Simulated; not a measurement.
Unnamed-code run on BeO (P6_3mc, 4 atoms in the cell): self-consistent single point.

Computed with PBE (plane waves, PAW; the unnamed code).

```xyz
4
Lattice="2.6743 0.0000 0.0000 -1.3372 2.3160 0.0000 0.0000 0.0000 4.3436" Properties=species:S:1:pos:R:3 pbc="T T T"
Be     0.0000     1.5440     0.0007
Be     1.3372     0.7720     2.1725
O      0.0000     1.5440     1.6390
O      1.3372     0.7720     3.8108
```

Reference input (self-consistent single point, DFT, PBE0, plane waves, default PAW files): basis.ecutwfc = 420 eV; kpoints.mp_grid.grid = 9 9 5; hamiltonian.xc = pbe0; hamiltonian.pseudopotentials = {kind: paw}, with the files named one by one; scf.occupations.method = fixed. This run's input differs from it in these lines:

Unnamed-code input:
```diff
@@ -16,3 +16,3 @@
 hamiltonian:
-  xc: pbe0
+  xc: pbe
   pseudopotentials:
```

Output (repeated stretches shortened):

```
SCF iter   1: F=—  HF=-1326.375165 eV  |F-HF|=—  |Δ(HF+E_count)|=         —  Δρ=7.18e-4  dr2=1.73e-5  ethr=1.77e-3  ⟨swp⟩=5.3  Hψ=2465  notcnv=0  defer=68
all-band conjugate gradients solve this SCF's bands
preconditioner: auto → none
SCF iter   2: F=—  HF=-1326.375641 eV  |F-HF|=—  |Δ(HF+E_count)|=   4.76e-4  Δρ=3.86e-4  dr2=8.02e-6  ethr=1.08e-7  ⟨swp⟩=2.4  Hψ=1102  notcnv=0  defer=72
SCF iter   3: F=—  HF=-1326.375789 eV  |F-HF|=—  |Δ(HF+E_count)|=   1.48e-4  Δρ=3.13e-4  dr2=1.79e-5  ethr=5.01e-8  ⟨swp⟩=2.0  Hψ=790  notcnv=0  defer=72
SCF iter   4: F=—  HF=-1326.375784 eV  |F-HF|=—  |Δ(HF+E_count)|=   5.52e-6  Δρ=6.54e-5  dr2=7.57e-7  ethr=5.01e-8  ⟨swp⟩=2.1  Hψ=657  notcnv=0  defer=72
iter 5 did not close the SCF: its close was put off for the readings that it lacked (scf_convergence_deferred on its scf_iter line)
SCF iter   5: F=-1326.375783 eV  HF=-1326.375783 eV  |F-HF|=9.23e-9  |Δ(HF+E_count)|=   1.59e-7  Δρ=1.25e-5  dr2=2.51e-8  ethr=4.73e-9  ⟨swp⟩=2.7  Hψ=697  notcnv=0  defer=72
SCF iter   6: F=-1326.375783 eV  HF=-1326.375783 eV  |F-HF|=1.20e-10  |Δ(HF+E_count)|=   1.66e-9  Δρ=1.01e-6  dr2=1.86e-10  ethr=1.57e-10  ⟨swp⟩=5.1  Hψ=2094  notcnv=0
SCF 1 converged in 6 iterations: F = -1326.375783 eV  dr2 = 1.86e-10
Free energy (F): -1326.375783 eV
Internal energy: -1326.375783 eV  (E = F + TS)
E sigma→0 (E₀):  -1326.375783 eV
Fermi energy:    6.224053 eV
--- Forces (eV/Å), atoms counted from 1 ---
  atom   1  Be     0.00000000    -0.00000000    -0.02238417
  atom   2  Be     0.00000000     0.00000000    -0.02238417
  atom   3  O      0.00000000     0.00000000     0.02239973
  atom   4  O      0.00000000    -0.00000000     0.02239973
--- Stress (GPa, compression-positive) ---
        9.361263       0.000000       0.000000
        0.000000       9.361263       0.000000
        0.000000       0.000000       9.585170
  P = ⅓ Tr σ = 9.4359 GPa (94.359 kbar)
  The stress holds the Pulay correction. Without it, at fixed plane waves, as pw.x and ABINIT print it: P = 8.5311 GPa
```

The run converged in 6 iterations. Against the reference run the pressure goes from 2.92 to 9.44 GPa, the largest force goes from 0.028 to 0.022 eV/Å and the gap on the mesh goes from 10.547 to 7.899 eV. The full log also holds: “iter 5 did not close the SCF: its close was put off for the readings that it lacked (scf_convergence_deferred on its scf_iter line)”.

The starting cell comes from a database of computed structures (which also holds hypothetical and non-ambient phases and stackings), without a prior relaxation at this level. Its lattice was rescaled by a random factor within 2.5 % of one. With a pressure of about 9 GPa the cell is away from its equilibrium volume at this level. The unnamed code's pressure includes its estimate of the finite-basis (Pulay) stress. Without the estimate this run gives 8.53 GPa.
